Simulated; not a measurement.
Response to strain in ZnInGaO4

Start from ZnInGaO₄ (space group R3m, No. 160).

```
CELL_PARAMETERS angstrom
      1.67799     0.96879     8.70467
     -1.67799     0.96879     8.70467
      0.00000    -1.93758     8.70467
ATOMIC_POSITIONS crystal
  In 0.99692 0.99692 0.99692
  Ga 0.21295 0.21295 0.21295
  Zn 0.78119 0.78119 0.78119
  O  0.13648 0.13648 0.13648
  O  0.87897 0.87897 0.87897
  O  0.28877 0.28877 0.28877
  O  0.70472 0.70472 0.70472
```

Cartesian axes are those of the cell as printed.

Strains are applied to the cell and any free atomic positions relax.

All numbers come from plane-wave PAW DFT at the PBE level (unnamed code 420 eV), no spin-orbit coupling, earlier PAW set.

For the base:

| Quantity | Value |
|---|---|
| Band gap | 1.11 eV |

Q: The aim is a band gap between 0.83 eV and 0.91 eV. Which of these changes reaches it?
A) uniaxial strain ε_xx = −2.15 %
B) strain tensor (xx, yy, zz, yz, xz, xy) = (−1.65, −1.09, −0.24, −0.37, −0.86, −0.28) %
C) strain tensor (xx, yy, zz, yz, xz, xy) = (+0.00, +0.32, −0.24, −0.32, +0.74, +0.01) %
D) strain tensor (xx, yy, zz, yz, xz, xy) = (+0.46, +1.33, +2.86, +0.27, −0.25, −0.95) %

A: D, strain tensor (xx, yy, zz, yz, xz, xy) = (+0.46, +1.33, +2.86, +0.27, −0.25, −0.95) %. It gives 0.88 eV; uniaxial strain ε_xx = −2.15 % gives 1.14 eV; strain tensor (xx, yy, zz, yz, xz, xy) = (+0.00, +0.32, −0.24, −0.32, +0.74, +0.01) % gives 1.11 eV; strain tensor (xx, yy, zz, yz, xz, xy) = (−1.65, −1.09, −0.24, −0.37, −0.86, −0.28) % gives 1.19 eV. Changes not listed may reach it too

No phonon test of stability was made.
